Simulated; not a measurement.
A stack in vacuum: 3 layers of HfO2-1T, started at parallel, no shift (facing atoms over hollows or bridges).

Computed with PBE+D3(BJ) (plane waves to 420 eV, PAW). No spin–orbit coupling; PBE gaps are too small against experiment. Its k-point mesh 12×12×1, Fermi–Dirac width 0.01 eV. A dipole correction is on.

### Question
Predict its spacing and gap.

### Answer
| Property | Value |
|---|---|
| gap between facing atomic planes | 2.75, 2.75 Å |
| step of the vacuum level across the stack (top less bottom) | 0.00 eV |
| PBE gap over the mesh and listed points off it | 4.61 eV, indirect (lowest direct gap 4.83 eV) |
| valence and conduction edges under the vacuum level of the lower face | 7.80 and 3.19 eV |
